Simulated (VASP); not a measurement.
**NaI: transverse stress against strain**

NaI (rock salt, Fm-3m, 32.707 Å³/atom and stress up to 0.07 GPa in the relaxed cell, cube axes along x, y and z) under an equal strain ε along x and y, with z held. PBEsol in VASP (plane waves, PAW), 480 eV, 8×8×8 Γ-centred mesh, Gaussian smearing 0.05 eV; ions are relaxed, or left where forces stay under 0.02 eV/Å, within the symmetry of each cell. Stress is positive for a compressed cell.

Here s stands for strain and y for stress zz.

| strain (%) | stress zz (GPa) |
|---|---|
| -1.50 | 0.31 |
| -1.00 | 0.23 |
| -0.50 | 0.15 |
| 0.00 | 0.07 |
| 0.50 | -0.01 |
| 1.00 | -0.08 |
| 1.50 | -0.15 |
| 3.00 | ? |

Taking a straight line for y over the 7 complete rows: Means: s 0, y 0.074. About the means, the sum of products is -1.0800 and the sum of squares of s is 7.0000; the slope is their ratio. Least squares gives y = 0.074 - 0.1543·s. Residuals (row less fit): 0.005, 0.002, -0.001, -0.004, -0.007, 0.000, 0.007; standard error 0.005 (degrees of freedom: 5). The slope gives the elastic constant 2C12 = 15.4 ± 0.2 GPa (± standard error of the fit, which holds the terms cut off).

**Question.** Estimate the missing y (s = 3.00); what did the run itself give?

**Answer.** y = 0.074 - 0.1543 × 3.0 = -0.389 GPa. The calculation gives -0.36 GPa, 0.029 GPa above the prediction (4.3 % of the range of y in the table). The row lies outside the fitted rows, so this is an extrapolation. The scatter of the fitted rows lies at the last printed digit.

Spin-orbit coupling is left out, which can shift these values for the heavy elements here. Rows are the converged runs of the series near zero and its far end, less any whose ions stayed unrelaxed beside relaxed ones; series whose fitted rows scatter by over a few per cent of the range, as at a crossing or softening among them, aren't shown in this form. Most that stay on the fit to the last digits aren't either.
